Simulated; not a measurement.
Consider Fe₂B (space group I4/mcm, No. 140; a = 4.9833 Å, c = 4.1556 Å; ferromagnetic).

Method: Kohn–Sham DFT with the PBEsol functional, run with PAW and 420 eV plane waves, no SOC.

For the base:

c/a ratio: 0.834
Volume per atom: 8.60 Å³

It is then changed as follows: every B is replaced by C; the structure is relaxed again.

Q: Predict the new c/a ratio and volume per atom.

A: The c/a ratio increases by 0.1076, from 0.834 to 0.941; the volume per atom decreases by 0.21 Å³ to 8.39 Å³.

The magnetic state is the one reached from the starting moments; the real material's order can differ, and small cells can't hold many antiferromagnetic ones. Stability against distortions was not tested. As relaxed here, Fe2C is a hypothetical phase, not in the database extracts checked.
